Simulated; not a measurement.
A. ZnSe in the zinc blende structure
B. ZnS (zinc blende, F-43m)
C. CuI (zinc blende, F-43m)
D. zinc blende AlAs

Unless called populations, κ holds the coherence term between modes besides the Boltzmann populations.

### Question
Rank these crystals by direction-averaged lattice thermal conductivity at 300 K, highest first (the phonon Boltzmann equation with three-phonon and isotope scattering, DFT at the PBEsol level).

### Answer
D (84 W/(m K)), B (54 W/(m K)), A (22 W/(m K)), C (12 W/(m K))

 Spin-orbit coupling is not included.

Supercell, cutoff and meshes were set by a common rule and not converged for this crystal in particular.

The PAW data sets were generated under PBE and serve the other functionals too.
